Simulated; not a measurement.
Troubleshooting the program: a failed run on AgBr (Fm-3m, 2 atoms in the cell). The aim is a self-consistent single point with DFT, PBE, plane waves, PAW files.

Cell that was meant: a = 4.1413 Å, b = 4.1413 Å, c = 4.1413 Å, α = 60.00°, β = 60.00°, γ = 60.00°.

Part of the input:

Input:
```yaml
# AgBr2
crystal:
  lattice:
    - [0.000000, 2.928322, 2.928322]
[...]
  atoms:
    - { symbol: Ag, position: [0.000000, 0.000000, 0.000000] }
    - { symbol: Br, position: [0.500000, 0.500000, 0.500000] }
    - { symbol: Br, position: [0.644665, 0.455561, 0.425098] }
kpoints:
  mp_grid: { grid: [10, 10, 10] }
hamiltonian:
```

Output (repeated stretches shortened):

```
Error: inconsistent input (scf.occupations.method, magnetization): a σ = 0 step fill (method: fixed, or a smearing width below the step floor) cannot realise an odd electron count (33) without a locked total moment — the per-k integer fill puts the same N_el/2 bands in each spin channel; set magnetization.spin_polarized: true with magnetization.spin_locking.lock_magnetization: hard and an odd magnetization.initial_magnetization (the unpaired electron then fills one channel), or use a smearing method with a finite width, such as fermi_dirac
```

Question: Read the log: what does the program object to, and what is the fix?

Answer: The program objects to an odd electron count (33), which fixed occupations can't fill without a locked total moment. The cause is a second Br atom, entered close to the first, that doesn't belong in AgBr. To fix it, remove that atom; the spin settings or smearing that the message proposes would only hide the wrong structure. The program stopped before any SCF iteration.

The sound input it was made from differs as follows (other fixes are possible):
```diff
-# AgBr2
+# AgBr
-    - { symbol: Br, position: [0.644665, 0.455561, 0.425098] }
```

With that input, the run converged in 6 iterations: free energy E − TS (on the zero of these files) -10374.3659 eV; top of the valence band (on the code's own zero) 7.22 eV; gap on the k-point mesh 0.69 eV; pressure -0.31 GPa (DFT, PBE, plane waves, PAW files).

On the sound input: the starting cell comes from a database of computed structures (which also holds hypothetical and non-ambient phases and stackings), without a prior relaxation at this level. Its lattice was rescaled by a random factor within 2.5 % of one. The program's pressure includes its estimate of the finite-basis (Pulay) stress.
